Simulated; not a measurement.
**Carrier properties of InSe (P6_3/mmc)**

Data:

```xyz
8
Lattice="3.9528 0.0000 0.0000 -1.9764 3.4232 0.0000 0.0000 0.0000 16.3097" Properties=species:S:1:pos:R:3 pbc="T T T"
In     0.0000     2.2822     5.4523
In     1.9764     1.1411    10.8575
In     1.9764     1.1411    13.6071
In     0.0000     2.2822     2.7026
Se     0.0000     2.2822     9.5635
Se     1.9764     1.1411     6.7462
Se     1.9764     1.1411     1.4087
Se     0.0000     2.2822    14.9010
```

Level of theory: PBEsol+D3BJ, rigid bands (plane waves, PAW, scalar-relativistic). Geometry: cell and atoms relaxed with PBEsol+d3bj.

```yaml
band_gap: 0.43 eV
electron conductivity mass (300 K, dilute): 0.119 (x), 0.119 (y), 0.051 (z) mₑ
effective density of states N_c (300 K): 6.4e17 cm⁻³
density_of_states_mass_electrons: 0.086 mₑ
Seebeck coefficient, n-type 1e19 cm⁻³, 300 K: -59 μV/K
```

Rigid bands; masses and Seebeck coefficients take one relaxation time τ for all states and one kind of carrier; polarons and phonon drag are left out. Spin-orbit coupling is left out. Geometry: cell and atoms relaxed with PBEsol+D3(BJ).

PBEsol with a dispersion correction tends to overbind, so the cell can be several per cent short, in bad cases over ten, which usually narrows a gap: InSe (P6_3/mmc).
